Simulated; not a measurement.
Consider a periodic stack without vacuum, hcp Ti (0 0 1) on Si0.75Ge0.25, ordered (1 1 1) (film strained to the substrate, started from cuts of the bulks and a machine-learned relaxation; slabs Ge10Si30 and Ti28, which can lie off the formulas): substrate slab Ge10Si30, film Ti28, surface cells [[0, 1], [-2, 0]] and [[-3, -1], [-2, -3]], film strained by +0.6 and +0.6 %, outermost planes Si/GeSi and Ti/Ti as cut, which need not be the usual terminations and can put a slab off its formula. Its start:

```xyz
68
Lattice="7.8244 0.0000 -0.0308 3.9120 6.7760 -0.0177 -0.4284 -0.5739 24.0166" Properties=species:S:1:pos:R:3 pbc="T T T"
Ge     1.8078     2.8520     1.5526
Ge     3.9768     6.6131     1.4539
Ge     5.8086     5.2415     4.7718
Ge     3.8812     1.8853     4.7988
Ge     5.8288     0.7325     7.9551
Ge     7.8030     4.1605     7.9501
Ge     1.9412     3.0741    11.3129
Ge     3.9511     6.4163    11.4008
Ge     5.8370     4.6065    14.0054
Ge     3.7828     2.0800    14.2754
Si     5.5026     3.1138     1.3546
Si     8.0131     6.1655     1.7385
Si     5.6488     0.8112     0.6949
Si     7.5903     4.0868     0.7061
Si     3.3768     4.4228     0.6361
Si     2.3256     0.5626     0.8395
Si     9.7877     5.2415     4.7657
Si     7.7532     1.8865     4.7392
Si     1.8791     2.9906     4.0125
Si     3.8616     6.4319     3.9551
Si     7.8331     6.3448     4.0645
Si     5.7944     3.0072     3.8208
Si     1.9105     0.7679     8.0247
Si     3.8864     4.1583     8.0193
Si     5.7986     5.3029     7.2091
Si     3.8395     1.9096     7.2357
Si     7.8045     1.8704     7.1295
Si     9.7998     5.2422     7.1302
Si     5.8808     2.9717    10.9446
Si     7.7799     6.4112    11.2655
Si     5.8404     0.6907    10.3825
Si     7.8170     4.2017    10.3844
Si     3.9188     4.1739    10.4046
Si     1.9584     0.7619    10.4423
Si     9.8457     6.0278    14.3790
Si     7.8611     2.1724    14.4584
Si     1.8860     3.5476    13.7387
Si     4.3562     6.6160    14.0429
Si     7.5556     6.3898    13.7700
Si     5.9222     2.3448    13.1831
Ti     7.2367     0.4425    16.3483
Ti     4.4396     0.5152    16.2219
Ti     8.2163     4.5177    15.5921
Ti     5.8925     6.0036    16.1473
Ti     5.8834     2.8835    16.0631
Ti     3.5804     4.4018    15.5620
Ti     1.8739     2.0908    16.1729
Ti     5.8365     1.3446    18.6145
Ti     3.3622     2.3919    18.3589
Ti     7.5454     6.0343    18.4593
Ti     1.1077     0.4671    18.5183
Ti     5.1281     4.3935    18.4171
Ti    10.1354     5.0780    17.8976
Ti     7.9652     3.1733    18.1640
Ti     7.1173     0.0217    20.4251
Ti     4.3105     0.8072    20.9144
Ti     8.9353     4.8338    20.4645
Ti     5.9077     5.7295    20.7846
Ti     6.6937     3.1280    20.7492
Ti     3.8289     3.6860    21.1200
Ti     1.6517     2.0001    20.5569
Ti     6.1583     1.7903    22.9356
Ti     3.3577     1.7504    23.4181
Ti     3.6206    -1.0531    23.0904
Ti     0.8637     0.4770    22.6981
Ti     5.1185     4.4598    23.5217
Ti    10.3364     5.6456    22.8038
Ti     8.8199     3.2757    22.8385
```

The start was prepared with a machine-learned potential, and the result is one local minimum, with the in-plane cell held and forces under 0.04 eV/Å; the film can end far from its bulk form.

All values below come from PBE (plane waves to 420 eV, PAW). Spin–orbit coupling is left out; the runs are not spin-polarised; PBE gaps are too small against experiment. Its k-point mesh 4×4×1, Fermi–Dirac width 0.05 eV.

### Question
Predict the relaxed interface.

### Answer
```
Quantity                                                                                   Result
--------------------------------------------------------------------------------  ---------------
interface area                                                                            53.0 Å²
period                                                                                    23.87 Å
heights between the nearest atoms of the two slabs at the two interfaces          1.28 and 1.36 Å
Si–Ti contacts across the interfaces within 1.22 times the sum of covalent radii  38, mean 2.73 Å
Ge–Ti contacts across the interfaces within 1.22 times the sum of covalent radii  16, mean 2.85 Å
```
